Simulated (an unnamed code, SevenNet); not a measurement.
## HgTe (P3₁21, No. 152; start mp-358; cinnabar type, HgTe's high-pressure phase, here relaxed at zero pressure; the ambient phase is zinc blende): properties by level of theory

```csv
level (code),equilibrium lattice constant a (Å),c axis length (Å)
SevenNet-0 (SevenNet),4.629,10.712
PBE (unnamed code),4.742,10.395
PBEsol (unnamed code),4.514,10.152
PBE-D3(BJ) (unnamed code),4.522,10.252
PBE-D4 (unnamed code),4.521,10.245
```

Caveats: the relaxation could not lower the start's symmetry, so the cell can be a saddle point above a distorted one (SevenNet-0, PBE, PBEsol, PBE-D3(BJ), PBE-D4). The unnamed code's density-functional and Hartree–Fock values are scalar-relativistic unless marked +SOC, with PAW data made under PBE.

Computed values are for the static lattice.

A start named mp-… is a Materials Project structure.

The unnamed code is an electronic-structure program.
